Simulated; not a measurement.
A geometry from early in the relaxation of a constructed model of the (111) surface of silicon, 2x2 Si adatom at T4 (bottom of the slab: 4 H on 4 bottom sites).

```yaml
crystal:
  lattice:
    - [7.73575, 0.00000, 0.00000]
    - [-3.86787, 6.69935, 0.00000]
    - [0.00000, 0.00000, 29.50000]
  atoms:
    - { symbol: Si, position: [0.00000, 0.00000, 0.32518] }
    - { symbol: Si, position: [0.50000, 0.00000, 0.32518] }
    - { symbol: Si, position: [0.00000, 0.50000, 0.32518] }
    - { symbol: Si, position: [0.50000, 0.50000, 0.32518] }
    - { symbol: Si, position: [0.16667, 0.33333, 0.35194] }
    - { symbol: Si, position: [0.66667, 0.33333, 0.35194] }
    - { symbol: Si, position: [0.16667, 0.83333, 0.35194] }
    - { symbol: Si, position: [0.66667, 0.83333, 0.35194] }
    - { symbol: Si, position: [0.16667, 0.33333, 0.43224] }
    - { symbol: Si, position: [0.66667, 0.33333, 0.43224] }
    - { symbol: Si, position: [0.16667, 0.83333, 0.43224] }
    - { symbol: Si, position: [0.66667, 0.83333, 0.43224] }
    - { symbol: Si, position: [0.33333, 0.16667, 0.45900] }
    - { symbol: Si, position: [0.83333, 0.16667, 0.45900] }
    - { symbol: Si, position: [0.33333, 0.66667, 0.45900] }
    - { symbol: Si, position: [0.83333, 0.66667, 0.45900] }
    - { symbol: Si, position: [0.33333, 0.16667, 0.53929] }
    - { symbol: Si, position: [0.83333, 0.16667, 0.53929] }
    - { symbol: Si, position: [0.33333, 0.66667, 0.53929] }
    - { symbol: Si, position: [0.83333, 0.66667, 0.53929] }
    - { symbol: Si, position: [0.00000, 0.00000, 0.56605] }
    - { symbol: Si, position: [0.50000, 0.00000, 0.56605] }
    - { symbol: Si, position: [0.00000, 0.50000, 0.56605] }
    - { symbol: Si, position: [0.50000, 0.50000, 0.56605] }
    - { symbol: Si, position: [0.00000, 0.00000, 0.64634] }
    - { symbol: Si, position: [0.50000, 0.00000, 0.64634] }
    - { symbol: Si, position: [0.00000, 0.50000, 0.64634] }
    - { symbol: Si, position: [0.50000, 0.50000, 0.64634] }
    - { symbol: Si, position: [0.16667, 0.33333, 0.67311] }
    - { symbol: Si, position: [0.66667, 0.33333, 0.67311] }
    - { symbol: Si, position: [0.16667, 0.83333, 0.67311] }
    - { symbol: Si, position: [0.66667, 0.83333, 0.67311] }
    - { symbol: H, position: [0.00000, 0.00000, 0.27501] }
    - { symbol: H, position: [0.50000, 0.00000, 0.27501] }
    - { symbol: H, position: [0.00000, 0.50000, 0.27501] }
    - { symbol: H, position: [0.50000, 0.50000, 0.27501] }
    - { symbol: Si, position: [0.00000, 0.50000, 0.72499] }
```

Set-up: 37 atoms, 13.3 Å thick at the start with caps and adatoms (thin: gaps and levels are the slab's own); mesh 4x4x1; 0.025 eV smearing; dipole correction on; one frame; symmetry of the start imposed; no spin, no spin-orbit, no U.

Problem. Which of the free atoms feel forces over three tenths of the largest in PBE, and what are they? Held atoms (counted from 1): 1, 2, 3, 4, 5, 6, 7, 8.

Solution. 

```csv
atom,Fx (eV/Å),Fy,Fz
Si27,0.00,0.00,-2.56
Si25,-0.55,-0.32,0.48
Si26,0.55,-0.32,0.48
Si28,0.00,0.63,0.48
```
